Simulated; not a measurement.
Consider the formation energy of SiP2 (Pa-3) from the elements. Reaction: 2 P (black phosphorus) + Si (diamond) → SiP2 (Pa-3). A negative value means that the right-hand side lies lower. The value is per atom of the solid.

SiP2 (Pa-3), 12 atoms in the cell, k-point mesh 6×6×6 on the run's own vectors.
```cif
data_P8Si4
_chemical_formula_sum 'Si4 P8'
_space_group_name_H-M_alt 'Pa-3'
_space_group_IT_number 205
_space_group_name_Hall '-P 2ac 2ab 3'
_cell_length_a 5.66869
_cell_length_b 5.66869
_cell_length_c 5.66869
_cell_angle_alpha 90.000
_cell_angle_beta 90.000
_cell_angle_gamma 90.000
loop_
_atom_site_label
_atom_site_type_symbol
_atom_site_symmetry_multiplicity
_atom_site_Wyckoff_symbol
_atom_site_fract_x
_atom_site_fract_y
_atom_site_fract_z
_atom_site_occupancy
Si1 Si 4 a 0.00000 0.00000 0.00000 1
P1 P 8 c 0.39015 0.39015 0.39015 1
```

P (black phosphorus, Cmce), 4 atoms in the cell, k-point mesh 10×8×10 on the run's own vectors. Conventional cell: a = 3.3232 Å, b = 10.1915 Å, c = 4.1583 Å, α = β = γ = 90.00°.

Si (diamond, Fd-3m), 2 atoms in the cell, k-point mesh 10×10×10 on the run's own vectors. Conventional cell: a = 5.421 Å, b = 5.421 Å, c = 5.421 Å, α = 90.00°, β = 90.00°, γ = 90.00°.

All numbers come from an electronic-structure code, plane waves with PAW, its PAW set soft_1, cutoff 420 eV. The structures are at rest with PBE+D3(BJ). Neutral cells; Fermi-Dirac smearing of at most 0.05 eV in the solids, energies taken to zero width. Static lattices, no vibrational contributions. No structure search was made; lower ones may exist.

Predict the value from PBE+D3(BJ).

-0.23 eV/atom, for 2 P (black phosphorus) + Si (diamond) → SiP2 (Pa-3).
